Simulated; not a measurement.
Diamond stretched along [111] (C, R-3m), r2SCAN, rigid bands: Condition of this run: uniaxial stress along [111] of -11 GPa (compression positive) (the target of the relaxation). band gap 4.34 eV, N_c = 5.41e19 cm⁻³ and N_v = 2.84e19 cm⁻³ at 300 K, conductivity masses of 0.387 mₑ (electrons) and 0.456 mₑ (holes). Take k_BT = 0.02585 eV.

Q: What built-in voltage has an abrupt junction with N_A = 1e16 and N_D = 1e18 cm⁻³, all dopants ionised?

A: V_bi = E_g/e − (k_BT/e) ln(N_c N_v/(N_A N_D)) = 4.34 − 0.02585 × 11.94 = 4.03 V. It follows the computed gap one for one.

Q: Find the intrinsic carrier density and the intrinsic Fermi level.

A: n_i = √(N_c N_v) exp(−E_g/2k_BT) = 1.4e-17 cm⁻³. The level lies (k_BT/2) ln(N_v/N_c) = -8 meV from mid-gap (positive towards the conduction band). Each 0.1 eV added to the gap lowers n_i by a factor of 6.9.

Q: What thermal injection velocity √(2k_BT/πm) limits a ballistic channel?

A: 8.65e6 cm/s for electrons and 7.97e6 cm/s for holes, a ratio of √(m_h/m_e) = 1.09, for dilute carriers.

Rigid, parabolic bands with the computed gap; masses take one relaxation time for all states. Spin-orbit coupling is left out. Geometry: cell and atoms relaxed with PBEsol.
